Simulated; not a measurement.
Pressure series in GaAs

Consider GaAs in the zinc blende structure (space group F-43m, No. 216; a = 5.659 Å).

Cell and atoms are relaxed at each pressure.

Method: PBEsol, PAW, 420 eV (no spin-orbit coupling).

Notes on the quantities. hole mass: degenerate bands, along [100].

```csv
change,hole mass,band gap,width of the top valence band,density
base,"0.025, 0.34, 0.34 mₑ (at Γ)",0.42 eV,3.36 eV,5.30 g/cm³
pressure −2 GPa,–,0.19 eV,3.22 eV,5.14 g/cm³
pressure −1 GPa,–,0.31 eV,3.29 eV,5.22 g/cm³
pressure 0.9 GPa,"0.030, 0.34, 0.34 mₑ (at Γ)",0.51 eV,3.42 eV,5.37 g/cm³
pressure 2.1 GPa,"0.036, 0.33, 0.33 mₑ (at Γ)",0.63 eV,3.50 eV,5.45 g/cm³
pressure 4.5 GPa,"0.047, 0.32, 0.32 mₑ (at Γ)",0.85 eV,3.64 eV,5.61 g/cm³
pressure 9 GPa,…,…,…,…
pressure 15 GPa,"0.080, 0.28, 0.28 mₑ (at Γ)",1.03 eV,4.15 eV,6.17 g/cm³
pressure 22.5 GPa,"0.096, 0.27, 0.27 mₑ (at Γ)",0.90 eV,4.45 eV,6.50 g/cm³
pressure 30 GPa,"0.11, 0.25, 0.25 mₑ (at Γ)",0.79 eV,4.72 eV,6.79 g/cm³
```

Fill in the withheld entries from the trend.


- pressure 9 GPa, hole mass: 0.063, 0.30, 0.30 mₑ (at Γ)
- pressure 9 GPa, band gap: 1.14 eV
- pressure 9 GPa, width of the top valence band: 3.88 eV
- pressure 9 GPa, density: 5.87 g/cm³

Load acts through the strain it causes; cell and atoms are relaxed under it. Masses are band curvatures over ±0.01 Å⁻¹ around the edge. No phonon test of stability was made. Measured, GaAs leaves this structure (for a Cmcm phase) near 15 GPa (room temperature; as listed in arXiv:1906.07825). A zero or small gap of GaAs under pressure −2 GPa can be the functional's error rather than a property of the material.
